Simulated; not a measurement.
# Size effect: IrO2 (Pa-3) beside Cu

IrO$_{2}$ (Pa-3): ρ₀ = 18.9 μΩ·cm, ℓ = 5.10 nm. Cu (Fm-3m) has a bulk resistivity ρ₀ of 1.66 μΩ·cm and a mean free path ℓ of 40.5 nm. Both at 300 K by PBEsol, DFPT electron-phonon coupling, linearised Boltzmann equation (plane waves, PAW, scalar-relativistic); third figures are kept for the arithmetic, and halving the electron mesh moves ρ₀ by up to 6 and 1 % at 300 K, and ℓ by up to 3 and 1 % (the most at any temperature). Cell of IrO2 (Pa-3): a = b = c = 4.8625 Å, α = β = γ = 90.00°. Remarks on IrO2 (Pa-3): eigensolver warning.

Square wire of width d: ρ = ρ₀ {1 + (3/4)(1 − p) ℓ/d + (3/2) [R/(1 − R)] ℓ/D}, with p = 0.5, R = 0.2, D = d.

Problem. What are ρ₀ℓ and ρ(d)?

Solution. With D = d the size term is Kρ₀ℓ/d, K = 0.75 × 0.5 + 1.5 × 0.2/0.80 = 0.750. IrO2 (Pa-3): ρ₀ℓ = 9.6×10⁻¹⁶ Ω·m², ρ = 18.9 + 72/d. Cu: 6.72×10⁻¹⁶ Ω·m², ρ = 1.66 + 50.4/d (μΩ·cm, d in nm).

Problem. Where, if anywhere, do the two curves cross in favour of IrO2 (Pa-3)?

Solution. Nowhere: neither ρ₀ nor ρ₀ℓ of IrO2 (Pa-3) lies under that of Cu.

Problem. Give copper a liner of 1 nm on each side that carries no current, and suppose that IrO2 (Pa-3) needs no liner. Find the resistance of 1 μm of line, ρL/d², in square trenches of width w. Take w = 9, 20, 30, 36 nm.

Solution. 
| w (nm) | ρ, IrO2 (Pa-3) (μΩ·cm) | Ω/μm, IrO2 (Pa-3) | core d (nm) | ρ, Cu (μΩ·cm) | Ω/μm, Cu |
|---|---|---|---|---|---|
| 9 | 27 | 3300 | 7 | 8.9 | 1810 |
| 20 | 23 | 560 | 18 | 4.5 | 138 |
| 30 | 21 | 240 | 28 | 3.5 | 44 |
| 36 | 21 | 161 | 34 | 3.1 | 27 |

The line of Cu has the lower resistance at w = 9, 20, 30, 36 nm. For Cu, d lies under 0.3 ℓ at w = 9 nm, where the formula is only a guide.

The formula is the first-order form of the Fuchs-Sondheimer and Mayadas-Shatzkes models for a square wire of an isotropic metal and fails where d lies far under ℓ. p, R and D are assumed, not computed. With a current-weighted ℓ the product lies above the one-path value, by more the wider the paths spread. Impurities, surface states and whether the polymorph can be grown are outside these numbers.

IrO2 (Pa-3) is not the form stable at room temperature and pressure; it is a metastable, high-pressure, high- or low-temperature or hypothetical form. The missing spin-orbit coupling matters most for IrO2 (Pa-3).
